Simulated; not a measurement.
Step 1 of the relaxation of Pt vacancy + H interstitial in fcc Pt, charge 0: positions (Å) and forces (eV/Å). These are PBE, PAW (plane waves to 420 eV) values and carry that method's errors. 6×6×6 shifted k-points, no spin polarisation. The relaxation began from host sites. No random moves were made, so the site's symmetry is held. Other starts of this defect can end lower.

```
32
Lattice="7.9400 0.0000 0.0000 0.0000 7.9400 0.0000 0.0000 0.0000 7.9400" Properties=species:S:1:pos:R:3:forces:R:3 pbc="T T T"
Pt     0.0000     1.9850     1.9850   -0.1421   -0.3143   -0.3143
Pt     1.9850     0.0000     1.9850   -0.5402    0.0000   -0.4635
Pt     1.9850     1.9850     0.0000   -0.5402   -0.4635    0.0000
Pt     0.0000     0.0000     3.9700   -0.0750    0.0000    0.0000
Pt     0.0000     1.9850     5.9550   -0.1421   -0.3143    0.3143
Pt     1.9850     0.0000     5.9550   -0.5402    0.0000    0.4635
Pt     1.9850     1.9850     3.9700   -0.0698   -0.0862    0.0000
Pt     0.0000     3.9700     0.0000   -0.0750    0.0000    0.0000
Pt     0.0000     5.9550     1.9850   -0.1421    0.3143   -0.3143
Pt     1.9850     3.9700     1.9850   -0.0698    0.0000   -0.0862
Pt     1.9850     5.9550     0.0000   -0.5402    0.4635    0.0000
Pt     0.0000     3.9700     3.9700    0.0189    0.0000    0.0000
Pt     0.0000     5.9550     5.9550   -0.1421    0.3143    0.3143
Pt     1.9850     3.9700     5.9550   -0.0698    0.0000    0.0862
Pt     1.9850     5.9550     3.9700   -0.0698    0.0862    0.0000
Pt     3.9700     0.0000     0.0000    0.5671    0.0000    0.0000
Pt     3.9700     1.9850     1.9850    0.0814   -0.0196   -0.0196
Pt     5.9550     0.0000     1.9850    0.4460    0.0000   -0.4711
Pt     5.9550     1.9850     0.0000    0.4460   -0.4711    0.0000
Pt     3.9700     0.0000     3.9700   -0.0487    0.0000    0.0000
Pt     3.9700     1.9850     5.9550    0.0814   -0.0196    0.0196
Pt     5.9550     0.0000     5.9550    0.4460    0.0000    0.4711
Pt     5.9550     1.9850     3.9700    0.0907   -0.1010    0.0000
Pt     3.9700     3.9700     0.0000   -0.0487    0.0000    0.0000
Pt     3.9700     5.9550     1.9850    0.0814    0.0196   -0.0196
Pt     5.9550     3.9700     1.9850    0.0907    0.0000   -0.1010
Pt     5.9550     5.9550     0.0000    0.4460    0.4711    0.0000
Pt     3.9700     3.9700     3.9700    0.0037    0.0000    0.0000
Pt     3.9700     5.9550     5.9550    0.0814    0.0196    0.0196
Pt     5.9550     3.9700     5.9550    0.0907    0.0000    0.1010
Pt     5.9550     5.9550     3.9700    0.0907    0.1010    0.0000
H      1.4888     0.0000     0.0000    0.1936    0.0000    0.0000
```

The cell's energy here lies 0.27 eV above the relaxed end, reached after 4 steps.
